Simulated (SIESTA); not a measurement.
A self-consistent single point of PdIn (Pm-3m, 2 atoms in the cell) with SIESTA.

Method of the run: GGA PBE with spin-orbit coupling, numerical atomic orbitals DZP, PseudoDojo PBE fully relativistic norm-conserving potentials (rewritten from UPF to PSML) (SIESTA 5.4.2).

```yaml
crystal:
  lattice:
    - [3.28152, 0.00000, 0.00000]
    - [0.00000, 3.28152, 0.00000]
    - [0.00000, 0.00000, 3.28152]
  atoms:
    - { symbol: In, position: [0.50000, 0.50000, 0.50000] }
    - { symbol: Pd, position: [0.00000, 0.00000, 0.00000] }
```

Reference input (self-consistent single point, DFT, GGA PBE, numerical atomic orbitals DZP, PseudoDojo PBE standard norm-conserving potentials (rewritten from UPF to PSML)): XC.functional = GGA; XC.authors = PBE; potentials = PseudoDojo PBE standard; PAO.BasisSize = DZP; PAO.EnergyShift = 0.01 Ry; MeshCutoff = 300 Ry; kgrid.MonkhorstPack = 13 13 13; OccupationFunction = FD; ElectronicTemperature = 136 meV; MaxSCFIterations = 150; SCF.Mixer.Method = Pulay; SCF.Mixer.Weight = 0.2. This run's input differs from it in these lines:

```diff
@@ -1,2 +1,2 @@
-# files in the folder: In.psml Pd.psml (PseudoDojo PBE standard)
+# files in the folder: In.psml Pd.psml (PseudoDojo PBE fully relativistic)
 SystemName  PdIn
@@ -34,2 +34,7 @@
 ElectronicTemperature        136.0 meV
+Spin                         spin-orbit
+%block DM.InitSpin
+  1 0.00 0.00 0.00
+  2 0.00 0.00 0.00
+%endblock DM.InitSpin
```

Output, abridged:

```
        iscf     Eharris(eV)        E_KS(eV)     FreeEng(eV)     dDmax    Ef(eV) dHmax(eV)
   scf:    1    -5484.545834    -5492.361614    -5492.398309  0.524898 -3.945501  4.835048
     spin moment: {S} , |S| = {    0.00000    0.00000    0.00000 }     0.00000
   scf:    2    -5492.988783    -5492.712933    -5492.751956  0.052059 -3.904910  2.999259
     spin moment: {S} , |S| = {    0.00000    0.00000    0.00000 }     0.00000
   scf:    3    -5492.990960    -5492.867303    -5492.908829  0.051104 -3.944780  1.256166
     spin moment: {S} , |S| = {    0.00000    0.00000   -0.00000 }     0.00000
   [... lines left out ...]
     spin moment: {S} , |S| = {   -0.00000    0.00000    0.00000 }     0.00000
   scf:    8    -5492.904982    -5492.904939    -5492.947994  0.000120 -4.055580  0.000648
     spin moment: {S} , |S| = {   -0.00000    0.00000    0.00000 }     0.00000
   scf:    9    -5492.904933    -5492.904938    -5492.947994  0.000026 -4.055512  0.000129
     spin moment: {S} , |S| = {   -0.00000   -0.00000    0.00000 }     0.00000
   scf:   10    -5492.904939    -5492.904938    -5492.947994  0.000004 -4.055512  0.000000
     spin moment: {S} , |S| = {   -0.00000   -0.00000    0.00000 }     0.00000
SCF Convergence by DM+H criterion
max |DM_out - DM_in|         :     0.0000042528
max |H_out - H_in|      (eV) :     0.0000001533
SCF cycle converged after 10 iterations

Using DM_out to compute the final energy and forces

siesta: E_KS(eV) =            -5492.9049

siesta: E_KS - E_eggbox =     -5492.9049

siesta: Atomic forces (eV/Ang):
     1    0.000000    0.000000    0.000000
     2   -0.000000   -0.000000   -0.000000
   Tot   -0.000000   -0.000000    0.000000
   Max    0.000000
   Res    0.000000    sqrt( Sum f_i^2 / 3N )
   Max    0.000000    constrained

Stress tensor Voigt[x,y,z,yz,xz,xy] (kbar):      -22.72      -22.72      -22.72        0.00       -0.00        0.00
(Free)E + p*V (eV/cell)    -5492.4468
Target enthalpy (eV/cell)    -5492.9480

siesta: Program's energy decomposition (eV):
siesta: Enl(+so)=      -366.653688
   [... lines left out ...]
siesta: FreeEng =     -5492.947994
   [... lines left out ...]
siesta:    -0.014182    0.000000   -0.000000
siesta:     0.000000   -0.014182    0.000000
siesta:    -0.000000    0.000000   -0.014182

siesta: Cell volume =         35.336795 Ang**3

siesta: Pressure (static):
siesta:                Solid            Molecule  Units
siesta:           0.00015446          0.00015446  Ry/Bohr**3
siesta:           0.01418223          0.01418223  eV/Ang**3
siesta:          22.72244236         22.72244236  kBar
```

The run converged in 10 iterations. Against the reference run the pressure goes from 2.49 to 2.27 GPa.

The starting cell has typed, rounded lattice constants, without a prior relaxation at this level. Its lattice was rescaled by a random factor within 2.5 % of one. Values carry the incompleteness of an atom-centred basis.

Cost on one core of a shared machine: roughly 3 min.
